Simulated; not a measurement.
Starting structure for H2O on the 1x1 (11-20) surface of corundum (cut with top plane 3 O), one in a 1x1 cell, started at the site 'top O #2'.

Host crystal: corundum, with a band gap (PBE, scalar-relativistic without spin-orbit coupling).

```xyz
33
Lattice="5.1816 0.0000 0.0000 0.7189 7.0325 0.0000 0.0000 0.0000 26.0000" Properties=species:S:1:pos:R:3 pbc="T T T"
O      3.1299     5.2744     9.6760
O      4.7380     2.8166     9.9221
O      0.8030     0.6996     9.9221
Al     4.3965     4.4732    10.5591
Al     4.3281     1.1019    10.6601
Al     1.8634     6.0756    10.5591
Al     1.2130     2.4144    10.6601
O      5.0443     6.3322    11.2064
O      1.2156     4.2165    11.2064
O      2.7705     1.7581    11.4255
O      0.1797     1.7581    12.1927
O      2.4626     6.3542    12.3133
O      3.7973     4.1946    12.3133
Al     1.6236     1.0260    13.0955
Al     1.9830     4.5423    12.9045
Al     3.9174     2.4902    13.0955
Al     4.2769     6.0065    12.9045
O      2.1032     2.8380    13.6867
O      3.4378     0.6783    13.6867
O      0.5391     5.2744    13.8073
O      3.1299     5.2744    14.5745
O      4.6848     2.8160    14.7936
O      0.8562     0.7003    14.7936
Al     4.6875     4.6181    15.3399
Al     4.0370     0.9569    15.4409
Al     1.5724     5.9306    15.3399
Al     1.5040     2.5594    15.4409
O      5.0974     6.3329    16.0779
O      1.1625     4.2159    16.0779
O      2.7705     1.7581    16.3240
O      5.0974     6.3329    17.7240
H      5.6974     7.1029    17.8740
H      5.6974     5.5629    17.8740
```

Calculation: PBE with D3(BJ) dispersion (plane waves to 420 eV, PAW).

Set-up: 33 atoms, 6.6 Å thick at the start under the adsorbate (thin: gaps and levels are the slab's own); mesh 4x3x1; 0.01 eV smearing; dipole correction on; 13 atoms held, the rest relaxed; no symmetry held; no spin, no spin-orbit, no U. Held atoms (counted from 1): 1, 2, 3, 4, 5, 6, 7, 8, 9, 10, 11, 12, 13.

Q: Which atoms move most when this structure relaxes, how far, and what energy is gained?

A: the energy falls by 7.05 eV; the adsorbate came apart. At the end it is bonded to Al + O. In D3-corrected PBE this state lies 0.08 eV over the lowest of the starts that converged ('top Al', where the adsorbate came apart). Moves over a fifth of the largest (Å, atoms counted from 1):

| atom | Δx | Δy | Δz |
|---|---|---|---|
| H33 | -2.62 | -2.92 | -1.04 |
| H32 | -1.49 | -2.96 | 0.13 |
| O31 | -1.42 | -2.29 | -0.53 |

Path of the relaxation:

```
step  E − E_final (eV)  largest force component (eV/Å)
----  ----------------  ------------------------------
1                7.047                          13.176
7                2.116                           0.605
14               1.857                           0.360
20               1.367                           0.334
27               0.897                           0.607
33               0.412                           0.440
41               0.015                           0.240
48               0.000                           0.008
```
